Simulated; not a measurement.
## CdGeAs2: strain along the normal

CdGeAs2 (chalcopyrite, I-42d, 24.206 Å³/atom and stress up to 0.01 GPa in the relaxed cell, c along z) under an equal strain ε in the (001) plane with the normal axis free, as in a coherent film. LDA in a plane-wave DFT program (PAW, default set), 420 eV, 8×8×8 Γ-centred mesh, Fermi-Dirac smearing 0.05 eV; ions are relaxed, or left where forces stay under 0.02 eV/Å, within the symmetry of each cell.

Here s stands for strain and y for normal strain.

| strain (%) | normal strain (%) |
|---|---|
| -3.00 | ? |
| -1.50 | 1.79 |
| -0.75 | 0.91 |
| 0.00 | 0.00 |
| 0.75 | -0.91 |
| 1.50 | -1.84 |

The 5 complete rows are fitted with a straight line, y against s. Means: s 0, y -0.010. About the means, the sum of products is -6.8100 and the sum of squares of s is 5.6250; the slope is their ratio. Least squares gives y = -0.010 - 1.2107·s. Residuals (row less fit): -0.016, 0.012, 0.010, 0.008, -0.014; standard error 0.016 (degrees of freedom: 3). The slope, -1.211 ± 0.007, is the elastic response of the normal axis, −2C13/C33.

Predict the withheld y at s = -3.00 from the fit, and compare with the calculation.

y = -0.010 - 1.2107 × (-3.00) = 3.622%. The calculation gives 3.54%, 0.082% below the prediction (1.5 % of the range of y in the table). The row lies outside the fitted rows, so this is an extrapolation. From the scatter of the fitted rows alone, a prediction at this place has a standard error of 0.027%, so the miss is 3.0 times that.

A polynomial of degree 2 through the 8 other runs of the series gives 3.53 there, so most of the miss is curvature that the fit leaves out. This level leaves no gap over 0.05 eV at strain -3.00 %. Rows are the converged runs of the series near zero and its far end; series whose fitted rows scatter by over a few per cent of the range, as at a crossing or softening among them, aren't shown in this form, nor equations of state whose B0' disagrees with the runs' pressures. Most that stay on the fit to the last digits aren't either.
